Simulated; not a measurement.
**Element substitutions in Ge**

The reference is Ge in the diamond structure (space group Fd-3m, No. 227).

```
Ge
1.0
    0.00000     2.88084     2.88084
    2.88084     0.00000     2.88084
    2.88084     2.88084     0.00000
Ge
2
Direct
  0.50000   0.50000   0.50000
  0.75000   0.75000   0.75000
```

Each row replaces one element on all its sites; cell and atoms are relaxed.

Calculations: PBE (PAW, no SOC).

Base values:

The lattice parameter a comes out as 10.888 bohr.

Question: The aim is a lattice parameter a between 6.365 bohr and 7.096 bohr. Which of these changes reaches it?
A. Ge → Si
B. Ge → C
C. Ge → Cd
D. Ge → Zn

Answer: B, Ge → C. It gives 6.749 bohr; Ge → Si gives 10.337 bohr; Ge → Cd gives 12.649 bohr; Ge → Zn gives 11.011 bohr. Changes not listed may reach it too

Whether these cells are dynamically stable was not tested. As relaxed here, Cd and Zn are hypothetical phases, not in the database extracts checked.
